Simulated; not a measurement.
## Effect of biaxial strain −1.50 %, plane normal [001], relaxed out of plane on Ge

The reference is Ge in the diamond structure (space group Fd-3m, No. 227; a = 5.6222 Å). Axes: x, y, z lie along the cube axes.

The change: biaxial strain −1.50 %, plane normal [001], relaxed out of plane (Cartesian); in-plane vectors clamped, the third vector and the atoms free.

Level of theory: LDA (PAW, no spin-orbit coupling). Settings: 14×14×14 k-points, 0.05 eV Fermi–Dirac smearing.

| quantity | base | changed | shift |
|---|---|---|---|
| volume per atom | 22.21 Å³ | 21.80 Å³ | -0.41 Å³ |
| space group | Fd-3m (No. 227) | I4_1/amd (No. 141) | – |
| shortest interatomic distance | 243.4 pm | 242.0 pm | -1.48 pm |
| energy relative to the base (free energy F) | 0 meV/atom | +4.3 meV/atom | +4.3 meV/atom |
| pressure (mean of the normal stresses, compression positive) | 0.0 GPa | 1.4 GPa | +1.4 GPa |
| band gap | zero | 0.08 eV | – |
| gap character | – | indirect, Γ to L (named in the base's zone), with the minimum at Γ almost level with L | – |
| valence-band top at Γ (three highest levels, from the VBM) | – | 0.00, 0.00, -0.22 eV | – |
| valley order (the lowest conduction-band minima on the path, energy above the VBM, named in the base's zone) | – | L along [1-1-1] 0.08 eV; Γ 0.08 eV; a point along [100], about 0.9 Å⁻¹ from Γ 0.27 eV; a point along [001], about 0.9 Å⁻¹ from Γ 0.53 eV | – |
| out-of-plane strain (rough) | – | +1.15 % | – |
| mean in-plane stress (compression positive) (rough) | – | +2.1 GPa | – |

Without a gap, meshes like the base's 14×14×14 leave anisotropic stresses uncertain by several tenths of a GPa, and small strain energies with them. No phonon test of stability was made. A zero or small gap of Ge can be the functional's error rather than a property of the material.
